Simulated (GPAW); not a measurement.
# Several settings converged on WSi₂ (I4mm, 3 atoms in the cell)

```
CELL_PARAMETERS angstrom
     -1.60018     1.60018     3.90326
      1.60018    -1.60018     3.90326
      1.60018     1.60018    -3.90326
ATOMIC_POSITIONS crystal
  Si 0.67141 0.67141 0.00000
  Si 0.33500 0.33500 0.00000
  W  0.00000 0.00000 0.00000
```

Base method: PBE, GPAW PAW datasets PBE (gpaw-data 1.0.1) (plane waves; GPAW).

Base settings: mode = pw; ecut = 550 eV; xc = PBE; kpts = 7 7 7; mesh shift (steps) = 0 0 0; occupations.name = methfessel-paxton; occupations.width = 0.1 eV; occupations.order = 0; nbands = -11; symmetry.symmorphic = false.

The count of work is k-points × plane waves × bands × iterations; it is no time. Core times come from one kind of shared machine, to one figure; runs under 30 s give none.

**The k-point mesh**

The second cell is the first with its lattice scaled by 0.98.

Only quantities that move along the ladder and can be compared are tabulated.

```tsv
kpts	free energy less the last step's (meV/atom)	energy of the compressed cell less the first (meV/atom)	pressure (GPa)	largest difference of a force vector from the last step's (eV/Å)	count of work / last
2 2 2	142.66	79.12	7.85	0.369	0.023
4 4 4	12.12	74.70	7.18	0.204	0.069
6 6 6	-1.61	70.84	6.32	0.020	0.16
7 7 7	0.37	71.37	6.42	0.047	0.21
9 9 9	1.04	71.56	6.45	0.022	0.49
12 12 12	0.00	71.43	6.42	0.000	1.0
```

Coarsest kpts that holds the free energy within 5 meV/atom of the last step, with all finer ones: 6 6 6, at 0.16 of the last step's count of work; the step before is off by 12 meV/atom.

Coarsest kpts that holds the energy of the compressed cell less the first within 0.5 meV/atom of the last step, with all finer ones: 7 7 7, at 0.21 of the last step's count of work; the step before is off by 0.59 meV/atom.

Coarsest kpts that holds the forces within 0.01 eV/Å: not settled: the last two steps still differ by 0.022 eV/Å, over half the tolerance, so the ladder does not show it.

**The k-point mesh at a smearing width of 0.05 eV**

In this ladder: occupations.width = 0.05 eV.

Only quantities that move along the ladder and can be compared are tabulated.

```csv
kpts,free energy less the last step's (meV/atom),pressure (GPa),largest difference of a force vector from the last step's (eV/Å),count of work / last,core time / last (rough)
5 5 5,5.82,6.41,0.036,0.033,–
7 7 7,0.27,6.42,0.036,0.079,–
11 11 11,-0.01,6.34,0.037,0.31,0.3
13 13 13,-0.17,6.42,0.002,0.45,0.4
19 19 19,0.00,6.41,0.000,1.0,1
```

Coarsest kpts that holds the free energy within 0.5 meV/atom of the last step, with all finer ones: 7 7 7, at 0.079 of the last step's count of work; the step before is off by 5.8 meV/atom.

Coarsest kpts that holds the pressure within 0.05 GPa of the last step, with all finer ones: 13 13 13, at 0.45 of the last step's count of work and about 0.4 of the last step's time; the step before is off by 0.07 GPa.

Coarsest kpts that holds the forces within 0.02 eV/Å of the last step, with all finer ones: 13 13 13, at 0.45 of the last step's count of work and about 0.4 of the last step's time; the step before is off by 0.037 eV/Å.

**The setting conv density**

Moved along: convergence.energy, convergence.eigenstates.

The mesh stays at the base's, so the ladder's end is converged at best in this setting alone.

Only quantities that move along the ladder and can be compared are tabulated.

| convergence.density | free energy less the last step's (meV/atom) | pressure (GPa) | largest difference of a force vector from the last step's (eV/Å) |
|---|---|---|---|
| 0.01 e/electron | -2.06 | 2.36 | 0.600 |
| 0.001 e/electron | -0.01 | 6.44 | 0.040 |
| 0.0001 e/electron | 0.00 | 6.42 | 0.005 |
| 1e-07 e/electron | 0.00 | 6.38 | 0.000 |

Coarsest convergence.density that holds the forces within 0.02 eV/Å of the last step, with all finer ones: 0.0001 e/electron; the step before is off by 0.040 eV/Å.

Coarsest convergence.density that holds the pressure within 1 GPa of the last step, with all finer ones: 0.001 e/electron; the step before is off by 4.0 GPa.

Coarsest convergence.density that holds the free energy within 0.5 meV/atom of the last step, with all finer ones: 0.001 e/electron; the step before is off by 2.1 meV/atom.

On the base run: the starting cell has typed, rounded lattice constants, without a prior relaxation at this level. Its lattice was rescaled by up to half a per cent. One atom was moved a little off its site on purpose. Spin polarisation is off. In the base run, with a pressure of about 6 GPa the cell is away from its equilibrium volume at this level.
